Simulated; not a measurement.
Defect migration in AlRu (Pm-3m): Al vacancy, neutral cell. Calculation: PBE, PAW (plane waves to 420 eV).

Settings: 54 host sites, the relaxed PBE lattice, a 2×2×2 k-point mesh shifted by half a step, smearing 0.10 eV, spin-restricted, no image-charge correction. No zero-point or tunnelling terms. Forms of the defect that were not tried may lie lower. The start lies 0.70 eV above the lowest site run (PBE, single points on the 3×3×3 mesh; 0.41 eV on the 2×2×2 mesh, so this offset is not converged with k-points).

Barriers: single points on a 3×3×3 k-point mesh shifted by half a step at the bands' geometries (they differ from the bands' own by up to 0.16 eV, and are uncertain by about as much).

The step: a nearby Al atom hops onto the vacant site; the atom moves 3.02 Å along (-1.00, 0.00, 0.00) of the unit cell; the moving atom starts with neighbours 4 Al at 3.00, Al at 3.00; 4 Ru at 2.59, 4 Ru at 2.60 Å and ends with 5 Al at 3.00; 4 Ru at 2.59, 4 Ru at 2.60 Å.

**Question.** What migration barrier of this step does PBE, PAW give?

**Answer.** 2.17 eV, the same both ways. At the saddle the moving atom has neighbours 4 Ru at 2.35 Å. The saddle point's order was not checked, and it lies on a symmetry element of the cell, where a band can be held.
